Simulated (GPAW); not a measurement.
## A short convergence ladder for ScPd3 (Pm-3m, 4 atoms in the cell)

```
CELL_PARAMETERS angstrom
      3.99955     0.00000     0.00000
      0.00000     3.99955     0.00000
      0.00000     0.00000     3.99955
ATOMIC_POSITIONS crystal
  Sc 0.00000 0.00000 0.00000
  Pd 0.50000 0.50000 0.00000
  Pd 0.00000 0.50000 0.50000
  Pd 0.50000 0.00000 0.50000
```

Base method: LDA (Perdew-Wang 92), GPAW PAW datasets LDA (gpaw-data 1.0.1) (plane waves; GPAW).

Base settings: mode = pw; ecut = 800 eV; xc = LDA; kpts = 4 4 4; mesh shift (steps) = 0 0 0; occupations.name = methfessel-paxton; occupations.width = 0.1 eV; occupations.order = 0; nbands = -12; convergence.density = 1e-05 e/electron.

Core times come from one kind of shared machine, to one figure; runs under 30 s give none. Runs with the same number of relaxation steps differ in time by machine noise, so the times here don't show what a tighter threshold costs; the step counts are the better guide.

**The force threshold of a relaxation**

On ScPd₃ (P4mm, 4 atoms in the cell): one atom moved by 0.15 angstrom.

In this ladder: optimizer = BFGS.

The mesh stays at the base's, so the ladder's end is converged at best in this setting alone.

Only quantities that move along the ladder and can be compared are tabulated.

```tsv
fmax	largest force left (eV/Å)	relaxation steps	core time / last (rough)
0.2 eV/Å	0.0313	4	1
0.1 eV/Å	0.0313	4	0.7
0.05 eV/Å	0.0315	4	1.0
0.03 eV/Å	0.0082	5	1
0.02 eV/Å	0.0082	5	0.7
0.01 eV/Å	0.0082	5	0.9
0.005 eV/Å	0.0033	6	0.9
0.002 eV/Å	0.0010	6	1
0.001 eV/Å	0.0009	12	1
```

Coarsest fmax that holds the largest force left within 0.005 eV/Å of the last step, with all finer ones: 0.005 eV/Å; the step before is off by 0.0073 eV/Å.

On the base run: the starting cell comes from a database of computed structures (which also holds hypothetical and non-ambient phases and stackings), without a prior relaxation at this level. Its lattice was rescaled by up to half a per cent. Spin polarisation is off. In the base run, with a pressure of about -11 GPa the cell is away from its equilibrium volume at this level. Without a gap this mesh is coarse (it stands for a supercell whose shortest vector is 16 Å).
